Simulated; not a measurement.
```xyz
2
Lattice="0.0000 2.5401 2.6723 2.5401 0.0000 2.6723 2.5401 2.5401 0.0000" Properties=species:S:1:pos:R:3 pbc="T T T"
Sr     0.0000     0.0000     0.0000
O      2.5401     2.5401     2.6723
```

The numbers are results of PBE, rigid bands (plane waves, PAW, scalar-relativistic), not measurements. Condition of this run: uniaxial stress along [001] of -5.4 GPa (compression positive) (the target of the relaxation). Geometry: cell and atoms relaxed with PBEsol, then loaded as said.

Question: What conductivity effective mass do dilute electrons have at 300 K?

Answer: 0.59 (x), 0.59 (y), 0.43 (z) mₑ.

Question: What conductivity effective mass do dilute holes have at 300 K?

Answer: 0.86 (x), 0.86 (y), 6.9 (z) mₑ.

Question: And the band gap?

Answer: 3.22 eV at this level; semilocal functionals usually fall short of the measured gap.

Rigid bands, one relaxation time for all states, no polarons. Spin-orbit coupling is left out; where it splits the top of the valence band it changes the hole mass and lowers the gap by about a third of the splitting. Geometry: cell and atoms relaxed with PBEsol.
